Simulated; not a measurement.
Ta vacancy (V_Ta) in metastable TaN (P-6m2) (start: the Ta site; 96-site cell, 4×4×3 shifted sampling), Ta-rich (Δμ(Ta) = -0.47 eV, bounded by Ta2N (P-31m); only phases computed here count, gases as isolated molecules at 0 K). All values below come from PBE, PAW (plane waves to 420 eV). In charge state 0 (not spin-polarised) the formation energy is 2.81 eV. The crystal has 4.58 × 10^22 Ta sites per cm³. Reference phases: bcc Ta. The relaxation kept the symmetry of the site.

Estimate the equilibrium concentration at 900 K in the dilute limit, leaving out vibrational entropy and degeneracy.

kT = 0.0776 eV; c = N exp(−E_f / kT) = 4.58 × 10^22 × exp(−36.2) ≈ 8 × 10^6 cm^-3. An error of 0.2 eV in E_f moves this by a factor of 13.
